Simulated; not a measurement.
System: interstitial Na in BeS (F-43m) (charge state +1). These are PBE, PAW (plane waves to 420 eV) values and carry that method's errors.

Settings: 64 host sites, the relaxed PBE lattice, a 2×2×2 k-point mesh shifted by half a step, smearing 0.01 eV, spin-restricted, no image-charge correction. No zero-point or tunnelling terms. The charge state is imposed; whether it is stable for some Fermi level was not computed. Sites that were not tried may lie lower.

The step: one Na atom jumps by itself. Atoms about the jump, Cartesian Å from the middle of the jump, before and after:

| atom | x0 | y0 | z0 | x1 | y1 | z1 |
|---|---|---|---|---|---|---|
| Na1 | 0.61 | 0.61 | 0.61 | -0.61 | -0.61 | -0.61 |
| S2 | -1.90 | 0.61 | 0.61 | -1.93 | 0.71 | 0.71 |
| S3 | 0.61 | -1.90 | 0.61 | 0.71 | -1.93 | 0.71 |
| S4 | 0.61 | 0.61 | -1.90 | 0.71 | 0.71 | -1.93 |
| Be5 | -0.73 | 1.95 | -0.73 | -0.61 | 1.97 | -0.61 |
| Be6 | -0.73 | -0.73 | 1.95 | -0.61 | -0.61 | 1.97 |
| Be7 | 1.94 | -0.73 | -0.73 | 1.97 | -0.61 | -0.61 |
| S8 | -1.83 | -1.83 | -1.83 | -1.93 | -1.93 | -1.93 |
| Be9 | -3.07 | -0.63 | -0.63 | -3.19 | -0.61 | -0.61 |
| Be10 | -0.63 | -3.08 | -0.63 | -0.61 | -3.19 | -0.61 |
| Be11 | -0.63 | -0.63 | -3.07 | -0.61 | -0.61 | -3.18 |
| S12 | 0.61 | 0.61 | 3.12 | 0.62 | 0.62 | 3.07 |
| S13 | 0.61 | 3.11 | 0.61 | 0.62 | 3.07 | 0.62 |
| S14 | 3.11 | 0.61 | 0.61 | 3.07 | 0.62 | 0.62 |
| Be15 | 1.95 | 1.94 | 1.95 | 1.83 | 1.83 | 1.84 |

Problem. Where do these atoms stand at the saddle point, and how high is it?

Solution. 
```tsv
atom	x	y	z
Na1	-0.11	-0.11	-0.12
S2	-2.08	0.77	0.66
S3	0.67	-2.08	0.76
S4	0.76	0.67	-2.08
Be5	-0.91	2.14	-0.49
Be6	-0.47	-0.92	2.14
Be7	2.14	-0.48	-0.92
S8	-1.77	-1.77	-1.78
Be9	-3.11	-0.56	-0.61
Be10	-0.60	-3.11	-0.57
Be11	-0.56	-0.61	-3.12
S12	0.61	0.58	3.05
S13	0.58	3.05	0.60
S14	3.05	0.61	0.57
Be15	1.81	1.81	1.80
```
It lies 1.38 eV above the start and 0.62 eV above the end. The saddle point's order was not checked, and it lies on a symmetry element of the cell, where a band can be held. Symmetry-equivalent saddle points exist between the same ends.
